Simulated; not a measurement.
Consider Rh in the fcc (Cu type) structure (space group Fm-3m, No. 225; a = 3.832 Å; relaxed with 0.1 eV smearing). Axes: x, y, z lie along the cube axes.

Level of theory: PBE (plane waves to 420 eV, PAW, no spin-orbit coupling).

The change: the cell is stretched by 2.00 % along z with no lateral relaxation; the atoms relax in the strained cell.

Question: Predict the stress tensor and what it implies for the stiffness.

Answer: Stress of the strained cell less that of the base (GPa, compression positive):
```
   -3.3     0.0     0.0
    0.0    -3.3     0.0
    0.0     0.0    -7.6
```

Then −Δσ_ii/ε with ε = 0.0200 gives secant stiffness values (nonlinear terms included at this strain): C33 ≈ 379 GPa, C13 ≈ 165 GPa and C23 ≈ 165 GPa.

As a check, the harmonic strain energy −½ V₀ Δσ:ε is 6.7 meV/atom; the computed energy rise is 6.8 meV/atom.

Whether these cells are dynamically stable was not tested. The final runs are not spin-polarised. Rh lies near a magnetic instability that expansion can trigger; it was not tested.

The program is a code for electronic structure.
